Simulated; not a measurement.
Base system: GaN in the zinc blende structure (space group F-43m, No. 216; a = 4.5488 Å). Axes: x, y, z lie along the cube axes.

(Cell as relaxed with PBE.)

Levels (PAW, earlier PAW set): PBE (420 eV, no SOC); r2SCAN (500 eV, without spin-orbit coupling).

Each level relaxes its own structure.

```json
[
 {"base": "volume per atom", "PBE": "11.77 Å³", "r2SCAN": "11.38 Å³"},
 {"base": "lattice parameter a", "PBE": "454.9 pm", "r2SCAN": "449.8 pm"},
 {"base": "band gap", "PBE": "1.54 eV", "r2SCAN": "2.17 eV"}
]
```

It is then changed as follows: uniaxial stress, 0.5 GPa tension along x; all other stress components relax to zero.

```tsv
quantity	PBE	r2SCAN
band gap	1.53 eV	2.16 eV
electron mass	0.14 mₑ (at Γ)	0.17 mₑ (at Γ)
strain response (xx, yy, zz)	(+0.30, −0.10, −0.10) %	(+0.28, −0.10, −0.10) %
shift of the gap caused by the change	-0.01 eV	-0.01 eV
```

PBE's band gap lies 0.63 eV below r2SCAN's; the two agree on the shift of the gap caused by the change. Neither level is exact; r2SCAN is the comparison here, not a measurement.

Masses are band curvatures over ±0.01 Å⁻¹ around the edge. Beyond what the load breaks, stability against distortions was not tested. This is not the structure that GaN has at room temperature and ambient pressure.
